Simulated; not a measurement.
**MoS2: response to strain**

The parent structure is MoS2 in the 3R-MoS2 type structure (space group R3m, No. 160; layered, stacked along the Cartesian z axis).

```
CELL_PARAMETERS angstrom
      1.58770     0.91666     6.19535
     -1.58770     0.91666     6.19535
      0.00000    -1.83332     6.19535
ATOMIC_POSITIONS crystal
  Mo 0.00000 0.00000 0.00000
  S  0.75029 0.75029 0.75029
  S  0.58300 0.58300 0.58300
```

Cartesian axes are those of the cell as printed.

Strains are applied to the cell and any free atomic positions relax; under biaxial strain the out-of-plane vector relaxes too; under stress the whole cell relaxes.

Method: r2SCAN+rVV10, spin-orbit coupling left out, earlier PAW set.

Notes on the quantities. energy relative to the base: free energy F.

| variant | space group | hole mass | gap character | energy relative to the base |
|---|---|---|---|---|
| base | R3m (No. 160) | 0.85 mₑ along k, 0.69 mₑ across (at T) | indirect, T → k = (0.167, -1/2, -0.167) in the run's primitive reciprocal basis | 0 meV/atom |
| biaxial strain −4.13 %, plane normal [001], relaxed out of plane | R3m (No. 160) | ___ | ___ | ___ |
| biaxial strain +4.24 %, plane normal [001], relaxed out of plane | R3m (No. 160) | 1.3 mₑ along k, 0.45 mₑ across (at T) | indirect, T → k = (1/3, -1/3, 0) in the run's primitive reciprocal basis | +54 meV/atom |
| isotropic strain −2.53 % | R3m (No. 160) | 0.80 mₑ along k, 0.72 mₑ across (at T) | indirect, T → Γ–S₀ (56 % along) | +27 meV/atom |
| isotropic strain −1.37 % | R3m (No. 160) | 0.81 mₑ along k, 0.71 mₑ across (at T) | indirect, T → Γ–S₀ (56 % along) | +7.6 meV/atom |
| uniaxial strain ε_xx = −5.94 % | Cm (No. 8) | – | indirect, A → Γ–C (56 % along) | +54 meV/atom |
| uniaxial strain ε_xx = +0.25 % | Cm (No. 8) | – | indirect, A → k = (0.167, -0.167, -1/2) in the run's primitive reciprocal basis | +0.1 meV/atom |
| uniaxial strain ε_yy = +1.26 % | Cm (No. 8) | 0.69 mₑ along x, 0.62 mₑ along y, 0.88 mₑ along z (at A) | indirect, A → C | +2.0 meV/atom |
| tensor shear ε_yz = +3.15 % | Cm (No. 8) | 0.74 mₑ along x, 0.63 mₑ along y, 0.85 mₑ along z (at A) | indirect, A → C | +4.3 meV/atom |
| uniaxial stress, 5 GPa compression along z | R3m (No. 160) | 1.2 mₑ along k, 0.38 mₑ across (at T) | indirect, T → k = (0.167, -1/2, -0.167) in the run's primitive reciprocal basis | +16 meV/atom |

Problem. Complete the table.

Solution. 
- biaxial strain −4.13 %, plane normal [001], relaxed out of plane, hole mass: 0.66 mₑ along k, 1.4 mₑ across (at T)
- biaxial strain −4.13 %, plane normal [001], relaxed out of plane, gap character: indirect, T → Γ–S₀ (53 % along)
- biaxial strain −4.13 %, plane normal [001], relaxed out of plane, energy relative to the base: +60 meV/atom

Masses are band curvatures over ±0.01 Å⁻¹ around the edge. Along k means along the line from Γ to the band edge. Stability under load was not tested beyond the relaxation. k-point labels follow each cell's own Brillouin zone.
